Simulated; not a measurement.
Results of HSE06 (PAW) for LaF₃ (P6₃/mmc, No. 194, 8 atoms in the cell; start mp-8354; a measured phase of this formula has another space group).

Run with plane-wave cutoff 500 eV, 6×6×4 k mesh (along the axes of the cell as run), gaussian smearing 0.02 eV, scalar-relativistic PAW data made under PBE.

Cell (relaxed with r²SCAN):

```xyz
8
Lattice="4.1592 0.0000 0.0000 -2.0796 3.6020 0.0000 0.0000 0.0000 7.3415" Properties=species:S:1:pos:R:3 pbc="T T T"
La     2.0796     1.2007     5.5061
La     0.0000     2.4013     1.8354
F      0.0000     2.4013     6.7540
F      2.0796     1.2007     0.5875
F      2.0796     1.2007     3.0833
F      0.0000     2.4013     4.2582
F      0.0000     0.0000     1.8354
F      0.0000     0.0000     5.5061
```

Task: Predict the band gap.

Result: 
band gap: 9.42 eV (on the SCF k mesh)

Note: cell and atoms aren't relaxed at this level (largest force component 0.06 eV/Å, pressure 0.2 GPa).

Spin–orbit coupling is not included.

The result took very roughly 3 core-minutes.

A start named mp-… is a Materials Project structure, which need not be a measured phase.
